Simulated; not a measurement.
Start from CsSnBr$_{3}$ in the cubic perovskite structure (space group Pm-3m, No. 221; a = 5.764 Å). Axes: x, y, z lie along the cube axes.

The change: tensile biaxial strain of 1.50 % in the plane normal to [001], as in epitaxy on a mismatched substrate; the out-of-plane cell vector and the atoms relax.

Levels (PAW): PBEsol (420 eV, spin-orbit coupling left out); PBEsol+SOC (420 eV, spin-orbit coupling included).

The geometry is relaxed with PBEsol.

| Quantity | Value |
|---|---|
| PBEsol band gap | 0.31 eV |
| PBEsol pressure | -0.5 GPa |

**Question.** How does going to PBEsol+SOC change the band gap and pressure?

**Answer.** The band gap becomes zero (PBEsol: 0.31 eV); the pressure stays essentially unchanged (-0.5 GPa against -0.6 GPa).

Single points use the geometry relaxed with PBEsol. The spin-orbit shifts are approximate. Whether these cells are dynamically stable was not tested. Many cubic perovskites are stable only at high temperature; tilts and polar distortions were not tested. A zero or small gap of CsSnBr3 can be the functional's error rather than a property of the material.
